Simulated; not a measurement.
Step 7 of a relaxation of a melt-quenched model of amorphous Ga₂₄O₃₉B₂. It is a model cell: composition and starting density were chosen by hand, and all elements were melted together.

```yaml
crystal:
  lattice:
    - [9.34657, -0.05699, 0.05654]
    - [-0.05699, 9.03787, 0.02014]
    - [0.05654, 0.02014, 9.57335]
  atoms:
    - { symbol: Ga, position: [0.89787, 0.08955, 0.68070] }
    - { symbol: Ga, position: [0.73548, 0.56586, 0.19046] }
    - { symbol: Ga, position: [0.55551, 0.09334, 0.12090] }
    - { symbol: Ga, position: [0.48204, 0.48185, 0.56242] }
    - { symbol: Ga, position: [0.05171, 0.38896, 0.14365] }
    - { symbol: Ga, position: [0.51838, 0.74659, 0.34612] }
    - { symbol: Ga, position: [0.65570, 0.25452, 0.36029] }
    - { symbol: Ga, position: [0.67334, 0.80624, 0.64709] }
    - { symbol: Ga, position: [0.02339, 0.71957, 0.03894] }
    - { symbol: Ga, position: [0.36114, 0.62847, 0.08157] }
    - { symbol: Ga, position: [0.10393, 0.12568, 0.38915] }
    - { symbol: Ga, position: [0.28781, 0.11483, 0.87098] }
    - { symbol: Ga, position: [0.23604, 0.64459, 0.75433] }
    - { symbol: Ga, position: [0.82504, 0.91111, 0.27336] }
    - { symbol: Ga, position: [0.27204, 0.93940, 0.17894] }
    - { symbol: Ga, position: [0.91176, 0.57033, 0.74081] }
    - { symbol: Ga, position: [0.33316, 0.93005, 0.56008] }
    - { symbol: Ga, position: [0.17776, 0.32509, 0.62607] }
    - { symbol: Ga, position: [0.58356, 0.59906, 0.86974] }
    - { symbol: Ga, position: [0.78178, 0.93161, 0.92971] }
    - { symbol: Ga, position: [0.35570, 0.37666, 0.29812] }
    - { symbol: Ga, position: [0.57156, 0.15715, 0.68565] }
    - { symbol: Ga, position: [0.94820, 0.47081, 0.42499] }
    - { symbol: Ga, position: [0.02483, 0.78462, 0.50450] }
    - { symbol: O, position: [0.00524, 0.45008, 0.61166] }
    - { symbol: O, position: [0.37393, 0.07556, 0.04863] }
    - { symbol: O, position: [0.70620, 0.01781, 0.62024] }
    - { symbol: O, position: [0.76912, 0.48566, 0.85917] }
    - { symbol: O, position: [0.92339, 0.54690, 0.11085] }
    - { symbol: O, position: [0.03280, 0.64373, 0.36926] }
    - { symbol: O, position: [0.75774, 0.43435, 0.34633] }
    - { symbol: O, position: [0.50455, 0.83214, 0.51920] }
    - { symbol: O, position: [0.38004, 0.64312, 0.88724] }
    - { symbol: O, position: [0.69437, 0.06876, 0.27840] }
    - { symbol: O, position: [0.06294, 0.14718, 0.58545] }
    - { symbol: O, position: [0.51139, 0.26983, 0.22818] }
    - { symbol: O, position: [0.85815, 0.71491, 0.61012] }
    - { symbol: O, position: [0.18579, 0.80364, 0.63058] }
    - { symbol: O, position: [0.25319, 0.45424, 0.14891] }
    - { symbol: O, position: [0.20076, 0.75446, 0.11309] }
    - { symbol: O, position: [0.56963, 0.57087, 0.07417] }
    - { symbol: O, position: [0.10791, 0.06602, 0.18806] }
    - { symbol: O, position: [0.68206, 0.09208, 0.97874] }
    - { symbol: O, position: [0.25442, 0.97282, 0.38819] }
    - { symbol: O, position: [0.57687, 0.31788, 0.81505] }
    - { symbol: O, position: [0.24525, 0.29311, 0.80172] }
    - { symbol: O, position: [0.06122, 0.63343, 0.85917] }
    - { symbol: O, position: [0.29419, 0.50936, 0.62111] }
    - { symbol: O, position: [0.65863, 0.79257, 0.84701] }
    - { symbol: O, position: [0.40077, 0.04073, 0.71375] }
    - { symbol: O, position: [0.45263, 0.83919, 0.18907] }
    - { symbol: O, position: [0.71525, 0.73554, 0.30492] }
    - { symbol: O, position: [0.55724, 0.28689, 0.52961] }
    - { symbol: O, position: [0.13149, 0.01363, 0.95001] }
    - { symbol: O, position: [0.59570, 0.59986, 0.66683] }
    - { symbol: O, position: [0.95307, 0.95369, 0.41286] }
    - { symbol: O, position: [0.81054, 0.26270, 0.73352] }
    - { symbol: O, position: [0.87960, 0.85281, 0.08867] }
    - { symbol: O, position: [0.02084, 0.24239, 0.01792] }
    - { symbol: O, position: [0.45813, 0.54525, 0.37274] }
    - { symbol: O, position: [0.00854, 0.30783, 0.31930] }
    - { symbol: O, position: [0.25943, 0.27720, 0.43891] }
    - { symbol: O, position: [0.92186, 0.93864, 0.79868] }
    - { symbol: B, position: [0.08093, 0.11040, 0.04846] }
    - { symbol: B, position: [0.72185, 0.34661, 0.80817] }
```

All values below come from PBE, scalar-relativistic without spin-orbit coupling (plane waves to 420 eV, PAW). Sampling: the zone centre alone; Fermi-Dirac width 0.02 eV; no spin polarisation.

What forces act on the atoms?


```tsv
atom	Fx	Fy	Fz
Ga1	-0.08	-0.07	-0.07
Ga2	-0.03	-0.05	-0.07
Ga3	0.10	0.33	-0.14
Ga4	-0.01	-0.04	0.04
Ga5	0.07	0.03	-0.10
Ga6	0.02	0.02	-0.02
Ga7	-0.01	0.02	0.02
Ga8	0.01	0.06	-0.02
Ga9	0.01	-0.07	0.04
Ga10	0.05	0.31	0.12
Ga11	0.03	0.05	-0.06
Ga12	-0.03	-0.09	0.01
Ga13	0.05	0.03	0.01
Ga14	-0.04	0.04	0.02
Ga15	0.02	0.09	0.04
Ga16	-0.06	-0.04	0.01
Ga17	-0.01	-0.03	0.03
Ga18	-0.03	0.00	-0.01
Ga19	0.00	0.03	0.05
Ga20	-0.02	0.08	-0.02
Ga21	-0.06	-0.03	-0.04
Ga22	0.07	-0.10	0.21
Ga23	0.00	-0.03	0.01
Ga24	-0.05	-0.04	0.08
O25	0.03	-0.01	-0.03
O26	0.07	-0.15	0.13
O27	-0.03	0.04	-0.01
O28	0.02	0.08	-0.04
O29	0.01	0.03	-0.02
O30	0.01	0.00	-0.02
O31	0.03	0.03	0.01
O32	0.03	-0.01	-0.01
O33	-0.02	-0.01	-0.01
O34	-0.06	-0.08	-0.06
O35	0.00	0.02	-0.02
O36	-0.01	0.01	-0.03
O37	-0.01	0.00	-0.01
O38	0.02	0.00	-0.05
O39	-0.05	0.00	0.01
O40	-0.11	-0.04	-0.06
O41	0.16	-0.09	-0.04
O42	-0.03	0.03	-0.02
O43	0.04	-0.05	0.01
O44	0.06	0.02	-0.05
O45	-0.03	-0.03	-0.01
O46	0.02	0.04	-0.02
O47	-0.01	-0.01	-0.02
O48	-0.04	0.02	0.02
O49	-0.01	0.03	0.02
O50	-0.03	0.00	-0.03
O51	-0.17	-0.52	0.05
O52	0.00	0.05	0.03
O53	0.01	0.04	-0.08
O54	0.05	0.15	0.00
O55	-0.02	-0.07	0.07
O56	-0.03	-0.04	0.01
O57	0.37	-0.01	-0.10
O58	-0.03	0.03	0.00
O59	-0.04	0.09	0.05
O60	0.02	0.04	0.01
O61	-0.04	0.00	0.01
O62	0.02	0.01	0.01
O63	-0.02	-0.03	0.04
B64	0.08	-0.16	0.06
B65	-0.27	0.03	0.04
```
(forces in eV/Å)
